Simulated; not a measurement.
Pair distribution function (Cl-Li) of LiCl (rock salt), cell Li32Cl32, with the crystal as the starting point [in the run: it stayed crystalline; mean temperature 298 K (target 300 K); density 2.02 g/cm³, volume +3 % from the start crystal's; Γ point only, which a denser mesh shifts by -0.2 GPa in pressure and 0.00 eV/Å in forces], from MD at 298 K. These are r2SCAN (plane waves, PAW) values and carry that method's errors. Volume per atom 17.46 Å³, mean pressure 0.1 GPa.

```
r (Å) | g(r)
     1.62 |  0.00
     1.66 |  0.00
     1.70 |  0.00
     1.74 |  0.00
     1.78 |  0.00
     1.82 |  0.00
     1.86 |  0.00
     1.90 |  0.00
     1.94 |  0.00
     1.98 |  0.00
     2.02 |  0.00
     2.06 |  0.00
     2.10 |  0.00
     2.14 |  0.02
     2.18 | # 0.12
     2.22 | ## 0.39
     2.26 | #### 0.77
     2.30 | ######### 1.60
     2.34 | ############# 2.38
     2.38 | ################### 3.53
     2.42 | ########################## 4.78
     2.46 | ############################## 5.47
     2.50 | ############################## 5.51
     2.54 | ############################## 5.54
     2.58 | ############################## 5.45
     2.62 | ########################### 4.98
     2.66 | ######################## 4.40
     2.70 | ##################### 3.80
     2.74 | ################## 3.31
     2.78 | ############### 2.69
     2.82 | ########### 2.09
     2.86 | ######## 1.54
     2.90 | ####### 1.22
     2.94 | ##### 0.85
     2.98 | ### 0.65
     3.02 | ## 0.43
     3.06 | # 0.24
     3.10 | # 0.17
     3.14 |  0.09
     3.18 |  0.07
     3.22 |  0.05
     3.26 |  0.02
     3.30 |  0.01
     3.34 |  0.00
     3.38 |  0.01
     3.42 |  0.00
     3.46 |  0.00
     3.50 |  0.00
     3.54 |  0.00
     3.58 |  0.00
     3.62 |  0.00
     3.66 |  0.00
     3.70 |  0.00
     3.74 |  0.00
     3.78 |  0.01
     3.82 |  0.01
     3.86 |  0.02
     3.90 |  0.04
     3.94 |  0.06
     3.98 |  0.08
     4.02 | # 0.14
     4.06 | # 0.21
     4.10 | ## 0.35
     4.14 | ### 0.51
     4.18 | #### 0.65
     4.22 | ##### 0.92
     4.26 | ###### 1.14
     4.30 | ######## 1.39
     4.34 | ######### 1.65
     4.38 | ########## 1.85
     4.42 | ########### 2.12
     4.46 | ############ 2.29
     4.50 | ############ 2.25
     4.54 | ############ 2.18
     4.58 | ########### 2.01
     4.62 | ########## 1.87
     4.66 | ######## 1.50
     4.70 | ###### 1.18
     4.74 | ##### 0.93
     4.78 | #### 0.71
     4.82 | ### 0.53
     4.86 | ## 0.38
     4.90 | # 0.22
     4.94 | # 0.18
     4.98 | # 0.11
     5.02 |  0.06
     5.06 |  0.03
     5.10 |  0.02
     5.14 |  0.02
```

Question: State where the first shell ends and the number of neighbours in it.

Answer: g is nil from 3.3 to 3.8 Å, so any cut there serves; 6.0 Li round each Cl and 6.0 Cl round each Li in the shell, from n = 4πρ∫r²g(r)dr.
